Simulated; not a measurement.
## How the band gap of NaBH₄ (P-42₁c, No. 114; structure not from a measured cell) moves with the method

No measured value is used here.

```
level (code)        value (eV)  cell (Å³/atom)
------------------  ----------  --------------
LDA              5.76            8.18
PBEsol           6.01            8.82
r²SCAN           6.84            8.90
r²SCAN-D4        6.83            8.82
HSE06            7.61            8.90
```

Computed values are for a static lattice.  LDA, PBEsol, r²SCAN, r²SCAN-D4, HSE06: the gap is read on the k mesh or supercell of the run alone and can be too large. LDA, PBEsol, r²SCAN, r²SCAN-D4: the relaxation could not lower the start's symmetry, so the cell can be a saddle point above a distorted one. Values are at the level's own relaxed cell; HSE06 at the r²SCAN cell. r²SCAN-D4: an interatomic distance lies near a switch of the dispersion term, which can move the relaxed cell. K meshes differ between the levels. The program's density-functional and Hartree–Fock values are scalar-relativistic unless marked +SOC, with PAW data made under PBE.

The program is a first-principles code.
